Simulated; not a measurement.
# KF: uniaxial strain ε_zz = −1.50 %

Take KF in the rock salt structure (space group Fm-3m, No. 225; a = 5.307 Å) as the base. Axes: x, y, z lie along the cube axes.

It is then changed as follows: uniaxial strain ε_zz = −1.50 %, all other strain components held at zero, atoms relaxed at fixed cell.

Method: PBEsol, no spin-orbit coupling. k-mesh 11×11×11 (Γ-centred); smearing 0.05 eV (Fermi–Dirac).

```tsv
quantity	base	changed	shift
space group	Fm-3m (No. 225)	I4/mmm (No. 139)	–
shortest interatomic distance	2.653 Å	2.614 Å	-0.0398 Å
energy relative to the base (free energy F)	0 meV/atom	+1.0 meV/atom	+1.0 meV/atom
pressure (mean of the normal stresses, compression positive)	-0.01 GPa	0.53 GPa	+0.54 GPa
band gap	6.15 eV	6.21 eV	+0.06 eV
gap character	direct at Γ	direct at Γ	–
electron mass	0.54 mₑ (at Γ)	0.54 mₑ (at Γ)	–
valence-band top at Γ (three highest levels, from the VBM)	0.00, 0.00, 0.00 eV	0.00, -0.03, -0.03 eV	–
stress (xx, yy, zz, yz, xz, xy; compression positive)	–	(0.22, 0.22, 1.16, 0.00, 0.00, 0.00) GPa	–
```

Final structure:

```
CELL_PARAMETERS angstrom
      0.00000     2.65339     2.61359
      2.65339     0.00000     2.61359
      2.65339     2.65339     0.00000
ATOMIC_POSITIONS crystal
  K  0.00000 0.00000 0.00000
  F  0.50000 0.50000 0.50000
```

Effective masses come from finite differences of ±0.01 Å⁻¹. No phonon test of stability was made. k-point labels follow each cell's own Brillouin zone.
